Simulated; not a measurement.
## Mo on a W site (surface) in a 3x3 cell of the 1x1 (110) surface of bcc W

Computed with PBE (plane waves to 420 eV, PAW).

Slab: 36 atoms, 6.6 Å thick at the start (thin: gaps and levels are the slab's own); k 4x4x1, smearing 0.1 eV, dipole-corrected; 9 atoms held, the rest relaxed, starting from the already relaxed clean slab with Mo put in place of W; symmetry of the start imposed; no spin, no spin-orbit, no U.

```json
{
  "formation energy against bcc Mo, bcc W": "-0.17 eV",
  "work_function_of_the_top_face": "4.79 eV",
  "change_of_the_work_function": "-0.030 eV",
  "change_of_the_step_from_the_bottom_to_the_top_vacuum_level_against_the_clean_slab": "-0.035 eV",
  "energy_released_by_relaxation": "0.003 eV",
  "largest_move_of_a_host_atom": "0.02 Å"
}
```
